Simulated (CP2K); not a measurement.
**Short convergence ladders for Cd (P-3m1, 2 atoms in the cell)**

```yaml
crystal:
  lattice:
    - [2.97106, 0.00000, 0.00000]
    - [-1.48553, 2.57301, 0.00000]
    - [0.00000, 0.00000, 5.60314]
  atoms:
    - { symbol: Cd, position: [0.33333, 0.66667, 0.25892] }
    - { symbol: Cd, position: [0.66667, 0.33333, 0.75000] }
```

Base method: PBE, GPW, DZVP-MOLOPT-SR-GTH basis, GTH-PBE potentials (GTH_POTENTIALS) (CP2K).

Base settings: CUTOFF = 500 Ry; REL_CUTOFF = 50 Ry; SMEAR/METHOD = GAUSSIAN; SIGMA = 0.1 eV; KPOINTS/SCHEME = MONKHORST-PACK 6 6 3; GAMMA_CENTERED = T; XC_FUNCTIONAL = PBE; Cd/BASIS_SET = DZVP-MOLOPT-SR-GTH; Cd/POTENTIAL = GTH-PBE-q12; METHOD = GPW.

Core times come from one kind of shared machine, to one figure; runs under 30 s give none.

**The k-point mesh**

Moved along: GAMMA_CENTERED.

The second cell is the first with its lattice scaled by 0.98.

Only quantities that move along the ladder and can be compared are tabulated.

| KPOINTS/SCHEME | free energy less the last step's (meV/atom) | energy of the compressed cell less the first (meV/atom) | pressure (GPa) | largest difference of a force vector from the last step's (eV/Å) |
|---|---|---|---|---|
| MONKHORST-PACK 2 2 1 | 798.87 | 95.83 | 9.22 | 0.100 |
| MONKHORST-PACK 3 3 2 | 265.82 | 89.11 | 8.68 | 0.052 |
| MONKHORST-PACK 5 5 2 | 97.63 | 59.20 | 5.01 | 0.071 |
| MONKHORST-PACK 6 6 3 | 12.22 | 54.19 | 4.69 | 0.044 |
| MONKHORST-PACK 7 7 3 | -21.66 | 53.50 | 4.42 | 0.010 |
| MONKHORST-PACK 8 8 4 | 18.27 | 55.57 | 4.69 | 0.010 |
| MONKHORST-PACK 11 11 5 | 15.96 | 54.81 | 4.62 | 0.007 |
| MONKHORST-PACK 13 13 6 | 0.00 | 53.09 | 4.39 | 0.000 |

Coarsest KPOINTS/SCHEME that holds the energy of the compressed cell less the first within 2 meV/atom: not settled: the last two steps still differ by 1.7 meV/atom, over half the tolerance, so the ladder does not show it.

Coarsest KPOINTS/SCHEME that holds the pressure within 1 GPa of the last step, with all finer ones: MONKHORST-PACK 5 5 2; the step before is off by 4.3 GPa.

Coarsest KPOINTS/SCHEME that holds the forces within 0.02 eV/Å of the last step, with all finer ones: MONKHORST-PACK 7 7 3; the step before is off by 0.044 eV/Å.

**The k-point mesh at a smearing width of 0.05 eV**

In this ladder: SIGMA = 0.05 eV. Moved along: GAMMA_CENTERED.

The second cell is the first with its lattice scaled by 0.98.

Only quantities that move along the ladder and can be compared are tabulated.

| KPOINTS/SCHEME | free energy less the last step's (meV/atom) | energy of the compressed cell less the first (meV/atom) | pressure (GPa) | largest difference of a force vector from the last step's (eV/Å) |
|---|---|---|---|---|
| MONKHORST-PACK 5 5 2 | 87.74 | 59.20 | 5.01 | 0.079 |
| MONKHORST-PACK 5 5 3 | 8.31 | 58.12 | 5.00 | 0.044 |
| MONKHORST-PACK 7 7 3 | -32.39 | 53.48 | 4.41 | 0.018 |
| MONKHORST-PACK 8 8 4 | 7.46 | 55.57 | 4.68 | 0.002 |
| MONKHORST-PACK 10 10 5 | -12.31 | 53.86 | 4.47 | 0.014 |
| MONKHORST-PACK 11 11 6 | 1.84 | 54.80 | 4.60 | 0.005 |
| MONKHORST-PACK 14 14 7 | 0.00 | 54.77 | 4.60 | 0.000 |

Coarsest KPOINTS/SCHEME that holds the pressure within 0.05 GPa of the last step, with all finer ones: MONKHORST-PACK 11 11 6; the step before is off by 0.13 GPa.

Coarsest KPOINTS/SCHEME that holds the free energy within 5 meV/atom of the last step, with all finer ones: MONKHORST-PACK 11 11 6; the step before is off by 12 meV/atom.

Coarsest KPOINTS/SCHEME that holds the energy of the compressed cell less the first within 2 meV/atom of the last step, with all finer ones: MONKHORST-PACK 7 7 3; the step before is off by 3.3 meV/atom.

**The width of Gaussian smearing**

In this ladder: KPOINTS/SCHEME = MONKHORST-PACK 10 10 5.

Narrow widths need finer meshes than wide ones, so the last steps can hold mesh noise.

Only quantities that move along the ladder and can be compared are tabulated; pressure and forces are left out, as mesh noise rules them at narrow widths.

```csv
SIGMA,free energy less the last step's (meV/atom),energy extrapolated to zero width less the last step's (meV/atom),core time / last (rough)
1 eV,-63.44,10.94,1.0
0.5 eV,-11.32,3.16,1
0.3 eV,-2.96,0.63,0.7
0.2 eV,-1.00,0.14,2
0.1 eV,0.00,0.00,1
```

Widest SIGMA that holds the free energy within 5 meV/atom of the last step, with all finer ones: 0.3 eV; the step before is off by 11 meV/atom.

Widest SIGMA that holds the energy extrapolated to zero width within 1 meV/atom of the last step, with all finer ones: 0.3 eV; the step before is off by 3.2 meV/atom.

The extrapolation to zero width removes most of the smearing's effect on the energy.

On the base run: the starting cell has typed, rounded lattice constants, without a prior relaxation at this level. Its lattice was rescaled by up to half a per cent. One atom was moved a little off its site on purpose. Values carry the incompleteness of an atom-centred basis. In the base run, with a pressure of about 5 GPa the cell is away from its equilibrium volume at this level. Without a gap this mesh is coarse (it stands for a supercell whose shortest vector is 17 Å).

Left out of this page: 1 run of the series outside the window shown, repeating another row's setting, or not comparable.
